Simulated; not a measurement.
Base system: SnTe in the rock salt structure (space group Fm-3m, No. 225).

```
SnTe
1.0
    0.00000     3.20463     3.20463
    3.20463     0.00000     3.20463
    3.20463     3.20463     0.00000
Sn Te
1 1
Direct
  0.00000   0.00000   0.00000
  0.50000   0.50000   0.50000
```

Cartesian axes are those of the cell as printed.

All numbers come from PBE (PAW, spin-orbit coupling left out).

Base values:

The shortest interatomic distance is 3.205 Å and the pressure is 0.00 GPa.

One thing is altered: uniaxial strain ε_zz = +2.50 %, all other strain components held at zero; the atoms relax in the strained cell.

Task: What happens to the shortest interatomic distance and pressure?

Result: The shortest interatomic distance remains 3.205 Å; the pressure (mean of the normal stresses, compression positive) goes from zero to -0.87 GPa.

No phonon test of stability was made.
